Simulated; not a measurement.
**O3 on the 1x1 (101) (indexed on the two-atom tetragonal cell) surface of TiAl (cut with top plane Al + Ti), one in a 2x1 cell, started at the site 'top Ti'**

The numbers are results of PBE with D3(BJ) dispersion (plane waves to 420 eV, PAW), not measurements.

Slab: 19 atoms, 7.1 Å thick at the start under the adsorbate (thin: gaps and levels are the slab's own); k 5x6x1, smearing 0.1 eV, dipole-corrected; 8 atoms held, the rest relaxed; start symmetry kept, larger cells not searched; no spin, no spin-orbit, no U. At the end its three separate O atoms make 4 O–Al and 5 O–Ti bonds in all, some of them to the same metal atom. In D3-corrected PBE it is, or lies within 0.03 eV of, the lowest of the starts that converged.

| Property | Result |
|---|---|
| energy of the end state, in which the adsorbate came apart, against O3(g) | -15.08 eV |
| work function of the top face | 4.90 eV |
| change of the work function | 0.59 eV |
| change of the step from the bottom to the top vacuum level, against the clean slab | 0.59 eV |
| energy released by relaxation | 14.45 eV |
| height of the binding atom over the mean of the host atoms within 0.3 Å of the top one | 0.607 Å |
| largest move of a host atom | 0.34 Å |
| note | the adsorbate left its starting site by 2.3 Å |
| cost | very roughly 30 core-minutes |

A negative adsorption energy means that the adsorbate is more stable on the surface than in its reference.
